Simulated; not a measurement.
Consider a periodic stack without vacuum, fcc Pt (1 1 1) on zinc-blende BP (1 1 1) (film strained to the substrate, started from cuts of the bulks and a machine-learned relaxation; slabs B15P15 and Pt16, which can lie off the formulas): substrate slab B15P15, film Pt16, surface cells [[-1, 2], [-2, 1]] and [[2, 0], [0, 2]], film strained by -0.8 and -0.8 %, outermost planes B/P and Pt/Pt as cut, which need not be the usual terminations and can put a slab off its formula. Its start:

```xyz
46
Lattice="5.5706 0.0000 -0.0037 2.7853 4.8243 -0.0097 0.4491 -1.6455 22.2472" Properties=species:S:1:pos:R:3 pbc="T T T"
B      4.9819     4.1971     1.0599
B      2.2099     2.6834     0.8944
B      5.0836     1.0396     1.0737
B      5.9575     2.6309     3.6428
B      3.1545     1.0297     3.6312
B      3.1541     4.2272     3.6390
B      1.3006     1.0173     6.2222
B      6.8632     4.2336     6.2103
B      4.0868     2.6187     6.2140
B      2.2041    -0.5698     8.8297
B      2.2517     2.6760     8.8178
B      5.0345     1.0123     8.8240
B      5.9893     2.7172    11.3272
B      3.2123     1.1054    11.3326
B      5.9941    -0.4946    11.6415
P      5.9695     2.6340     1.6701
P      3.1627     1.0301     1.6379
P      3.1602     4.2266     1.6672
P      1.3061     1.0175     4.2602
P      6.8703     4.2451     4.2509
P      4.0902     2.6247     4.2536
P      5.0031     4.2315     6.8615
P      2.2327     2.6354     6.8610
P      5.0170     1.0090     6.8661
P      5.9551     2.6495     9.4191
P      3.1622     1.0465     9.4239
P      0.3817    -0.5624     9.5434
P      7.0276     1.2914    12.1683
P      4.0170    -0.4879    12.0947
P      4.2091     2.6173    12.0891
Pt     6.1046    -0.3263    13.7851
Pt     7.4745     2.0398    14.3660
Pt     3.3945    -0.3222    14.3691
Pt     4.6827     2.1531    14.3570
Pt     6.1738     2.9767    16.6925
Pt     4.8044     0.5716    16.6308
Pt     3.3789     3.0039    16.6254
Pt     2.0070     0.5533    16.6678
Pt     3.4153     1.4031    18.9489
Pt     2.0180    -1.0067    18.9978
Pt     6.1980     1.3959    18.9852
Pt     4.7997    -1.0139    18.9753
Pt     6.0880    -0.2671    21.3000
Pt     7.5978     2.1253    21.3122
Pt     3.3695    -0.1984    21.3461
Pt     4.8475     2.2326    21.2893
```

The start was prepared with a machine-learned potential, and the result is one local minimum, with the in-plane cell held and forces under 0.04 eV/Å; the film can end far from its bulk form.

Method: PBE (plane waves to 420 eV, PAW). Spin–orbit coupling is left out; the runs are not spin-polarised; PBE gaps are too small against experiment. Its k-point mesh 6×6×1, Fermi–Dirac width 0.05 eV.

**Question.** Predict the relaxed interface.

**Answer.** 
- period: 22.62 Å
- heights between the nearest atoms of the two slabs at the two interfaces: 2.21 and 2.04 Å
- P–Pt contacts across the interfaces within 1.22 times the sum of covalent radii: 4, mean 2.42 Å
- B–Pt contacts across the interfaces within 1.22 times the sum of covalent radii: 3, mean 2.19 Å
